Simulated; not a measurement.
# Mo2N, pressure series

The reference is Mo2N in the anti-anatase structure (space group I4_1/amd, No. 141).

```yaml
crystal:
  lattice:
    - [-2.12753, 2.12753, 3.96277]
    - [2.12753, -2.12753, 3.96277]
    - [2.12753, 2.12753, -3.96277]
  atoms:
    - { symbol: Mo, position: [0.98642, 0.48642, 0.50000] }
    - { symbol: Mo, position: [0.23642, 0.23642, 0.00000] }
    - { symbol: Mo, position: [0.76358, 0.76358, 0.00000] }
    - { symbol: Mo, position: [0.51358, 0.01358, 0.50000] }
    - { symbol: N, position: [0.25000, 0.75000, 0.50000] }
    - { symbol: N, position: [0.50000, 0.50000, 0.00000] }
```

Cell and atoms are relaxed at each pressure.

Computed with r2SCAN (plane waves to 500 eV, PAW, no spin-orbit coupling), earlier PAW set.

Notes on the quantities. enthalpy: H = E + PV relative to the base's energy.

```json
[
 {"change": "base", "density": "9.53 g/cm³", "enthalpy": "–"},
 {"change": "pressure −2 GPa", "density": "?", "enthalpy": "-0.15 eV/atom"},
 {"change": "pressure −1 GPa", "density": "9.50 g/cm³", "enthalpy": "-0.07 eV/atom"},
 {"change": "pressure 3 GPa", "density": "9.62 g/cm³", "enthalpy": "+0.22 eV/atom"},
 {"change": "pressure 7 GPa", "density": "?", "enthalpy": "+0.52 eV/atom"},
 {"change": "pressure 15 GPa", "density": "9.95 g/cm³", "enthalpy": "+1.09 eV/atom"},
 {"change": "pressure 30 GPa", "density": "10.32 g/cm³", "enthalpy": "+2.15 eV/atom"},
 {"change": "pressure 50 GPa", "density": "10.76 g/cm³", "enthalpy": "+3.50 eV/atom"},
 {"change": "pressure 75 GPa", "density": "11.25 g/cm³", "enthalpy": "+5.11 eV/atom"},
 {"change": "pressure 100 GPa", "density": "11.69 g/cm³", "enthalpy": "+6.66 eV/atom"}
]
```

Task: What belongs in the blanks?

Result: 
- pressure −2 GPa, density: 9.47 g/cm³
- pressure 7 GPa, density: 9.73 g/cm³

Load acts through the strain it causes; cell and atoms are relaxed under it. Stability against distortions was not tested. Competing high-pressure phases were not computed. The final runs are not spin-polarised.

The program is a quantum-chemistry and plane-wave code.
